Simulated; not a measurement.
## B: isotropic strain +4.48 %

Take B (space group Cmce, No. 64; a = 2.938 Å, b = 5.324 Å, c = 3.264 Å) as the base. This is a hypothetical cell built from a structure prototype and relaxed at zero pressure, not boron's ordinary icosahedral form.

One thing is altered: an isotropic linear strain of +4.48 %, atoms relaxed at fixed cell.

Level of theory: PBE, spin-orbit coupling left out. k-mesh 13×13×10 (Γ-centred); smearing 0.05 eV (Fermi–Dirac).

| quantity | base | changed | shift |
|---|---|---|---|
| energy relative to the base (free energy F) | 0 meV/atom | +84 meV/atom | +84 meV/atom |
| pressure | 0.0 GPa | -27.3 GPa | -27.3 GPa |
| band gap | zero | zero | – |
| largest internal atomic displacement | – | 0.009 Å | – |

Final structure:

```yaml
crystal:
  lattice:
    - [1.53477, -2.78149, 0.00000]
    - [1.53477, 2.78149, 0.00000]
    - [0.00000, 0.00000, 3.41009]
  atoms:
    - { symbol: B, position: [0.34530, 0.65470, 0.59180] }
    - { symbol: B, position: [0.65470, 0.34530, 0.40820] }
    - { symbol: B, position: [0.84530, 0.15470, 0.90820] }
    - { symbol: B, position: [0.15470, 0.84530, 0.09180] }
```

Each relaxation kept the symmetry of its starting cell; stability was not tested. The cell may lie outside the range where this phase exists.
